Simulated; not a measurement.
A self-consistent single point of Zr3N4 (I-43d, 14 atoms in the cell) with the unnamed code.

Level of theory: PBE, PAW files (plane waves; the unnamed code).

```
Zr3N4
1.0
   -3.33948     3.33948     3.33948
    3.33948    -3.33948     3.33948
    3.33948     3.33948    -3.33948
Zr N
6 8
Cartesian
  0.00000   5.00922   0.83487
  0.00000   1.66974   2.50461
  0.83487   0.00000   5.00922
  2.50461   0.00000   1.66974
  5.00922   0.83487   0.00000
  1.66974   2.50461   0.00000
  2.10494   2.10494   2.10494
  0.43520  -0.43520   2.90428
  1.23454   4.57402  -1.23454
  2.90428   0.43520  -0.43520
 -1.23454   1.23454   4.57402
  0.43520   0.43520   0.43520
  4.57402  -1.23454   1.23454
 -0.43520   2.90428   0.43520
```

Reference input (self-consistent single point, DFT, PBE0, plane waves, PAW files made with PBE): basis.ecutwfc = 420 eV; kpoints.mp_grid.grid = 3 3 3; hamiltonian.xc = pbe0; hamiltonian.pseudopotentials = {kind: paw} (the program's default PAW files); scf.occupations.method = gaussian; scf.occupations.width = 0.02 eV. This run's input differs from it in these lines:

Unnamed-code input:
```diff
@@ -25,3 +25,3 @@
 hamiltonian:
-  xc: pbe0
+  xc: pbe
   pseudopotentials: { paw: { folder: ./paw }, kind: paw }
```

Log, with long lists cut:

```
SCF iter   1: F=—  HF=-28197.739358 eV  |F-HF|=—  |Δ(HF+E_count)|=         —  Δρ=7.72e-2  dr2=1.06e1  ethr=3.10e-3  ⟨swp⟩=5.2  Hψ=984  notcnv=0
all-band conjugate gradients solve this SCF's bands
preconditioner: auto → Resta (q_TF=auto, 2.602 Å⁻¹)
SCF iter   2: F=—  HF=-28195.737128 eV  |F-HF|=—  |Δ(HF+E_count)|=    2.00e0  Δρ=3.75e-2  dr2=9.91e-1  ethr=3.10e-3  ⟨swp⟩=2.8  Hψ=478  notcnv=0  defer=34
   [... lines left out ...]
SCF iter   5: F=—  HF=-28195.693012 eV  |F-HF|=—  |Δ(HF+E_count)|=   4.63e-3  Δρ=9.09e-4  dr2=7.13e-4  ethr=2.55e-5  ⟨swp⟩=3.0  Hψ=396  notcnv=0  defer=34
SCF iter   6: F=—  HF=-28195.693306 eV  |F-HF|=—  |Δ(HF+E_count)|=   2.94e-4  Δρ=1.39e-4  dr2=1.70e-5  ethr=6.37e-7  ⟨swp⟩=2.0  Hψ=469  notcnv=0  defer=34
SCF iter   7: F=—  HF=-28195.693281 eV  |F-HF|=—  |Δ(HF+E_count)|=   2.56e-5  Δρ=1.99e-5  dr2=2.87e-7  ethr=1.51e-8  ⟨swp⟩=2.5  Hψ=425  notcnv=0  defer=34
SCF iter   8: F=-28195.693281 eV  HF=-28195.693281 eV  |F-HF|=7.64e-10  |Δ(HF+E_count)|=   1.25e-8  Δρ=1.57e-6  dr2=2.53e-9  ethr=8.93e-11  ⟨swp⟩=10.8  Hψ=1317  notcnv=0
SCF 1 converged in 8 iterations: F = -28195.693281 eV  dr2 = 2.53e-9
Free energy (F): -28195.693281 eV
Internal energy: -28195.693281 eV  (E = F + TS)
E sigma→0 (E₀):  -28195.693281 eV
Fermi energy:    17.091853 eV
--- Forces (eV/Å), atoms counted from 1 ---
  atom   1  Zr     0.00000000     0.00000000     0.00000000
  atom   2  Zr     0.00000000     0.00000000     0.00000000
  atom   3  Zr    -0.00000000    -0.00000000     0.00000000
  atom   4  Zr    -0.00000000    -0.00000000     0.00000000
  atom   5  Zr    -0.00000000     0.00000000    -0.00000000
  atom   6  Zr    -0.00000000    -0.00000000    -0.00000000
  atom   7  N      0.22030104     0.22030104     0.22030104
  atom   8  N      0.22030104    -0.22030104    -0.22030104
  atom   9  N     -0.22030104    -0.22030104     0.22030104
   [... lines left out ...]
  atom  14  N     -0.22030104    -0.22030104     0.22030104
--- Stress (GPa, compression-positive) ---
       14.408036      -0.000000       0.000000
        0.000000      14.408036       0.000000
        0.000000       0.000000      14.408036
  P = ⅓ Tr σ = 14.4080 GPa (144.080 kbar)
  The stress holds the Pulay correction. Without it, at fixed plane waves, as pw.x and ABINIT print it: P = 14.1338 GPa
```

The run converged in 8 iterations. Against the reference run the pressure goes from 8.64 to 14.41 GPa, the largest force goes from 0.224 to 0.382 eV/Å and the gap on the mesh goes from 2.239 to 0.648 eV.

The starting cell comes from a database of computed structures (which also holds hypothetical and non-ambient phases and stackings), without a prior relaxation at this level. Its lattice was rescaled by a random factor within 2.5 % of one. With a pressure of about 14 GPa the cell is away from its equilibrium volume at this level. The unnamed code's pressure includes its estimate of the finite-basis (Pulay) stress.
